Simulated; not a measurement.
Wall time of one geometry of anthracene (C$_{14}$H$_{10}$) on 94 threads on AMD EPYC 9R45. Gaussian bases, the program's default integral fits (for RI-MP2, def2-universal-jkfit and cc-pVTZ-RIFIT), frozen cores in RI-MP2 and CCSD(T), an otherwise idle machine; small jobs can leave threads idle. Runs that failed, didn't converge or took under half a second are not listed.

| level/basis | basis functions | asked for | time |
|---|---|---|---|
| RI-MP2/cc-pVTZ | 560 | energy | 1.2 s |
| PBE/def2-TZVPD | 608 | energy and forces | 1.6 s |
| r2SCAN/def2-TZVPD | 608 | energy and forces | 2.0 s |
| PBE0/def2-TZVPD | 608 | energy and forces | 3.0 s |
| wB97M-V/def2-TZVPD | 608 | energy and forces | 4.6 s |
| CCSD(T)/cc-pVDZ | 246 | energy | 21 s |
